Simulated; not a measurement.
# Au on the 1x1 (0001) surface of corundum (cut with top plane Al), one in a 1x1 cell, started at the site 'top O'

Host crystal: corundum, with a band gap (PBE, scalar-relativistic without spin-orbit coupling).

All values below come from PBE (plane waves to 420 eV, PAW).

Set-up: 21 atoms, 6.7 Å thick at the start under the adsorbate (thin: gaps and levels are the slab's own); mesh 6x6x1; 0.01 eV smearing; dipole correction on; 9 atoms held, the rest relaxed; no symmetry held; spin-polarised, no spin-orbit, no U, no dispersion correction. The slab shows no gap over 0.04 eV on its mesh. The starting moment vanished. At the end it is bonded to Al. In PBE it is, or lies within 0.03 eV of, the lowest of the starts that converged.

```yaml
adsorption energy against an atom of fcc Au: 2.32 eV
work_function_of_the_top_face: 5.36 eV
change_of_the_step_from_the_bottom_to_the_top_vacuum_level_against_the_clean_slab: -0.40 eV
energy_released_by_relaxation: 0.64 eV
height of the binding atom over the mean of the host atoms within 0.3 Å of the top one: 2.082 Å
nearest_host_atoms_of_the_binding_atom: O at 2.51 Å, Al at 2.52 Å, O at 3.49 Å
largest_move_of_a_host_atom: 0.29 Å
caution: the clean host was not checked against rearrangement in a larger or rattled cell
cost: very roughly 12 core-minutes
```

A negative adsorption energy means that the adsorbate is more stable on the surface than in its reference.
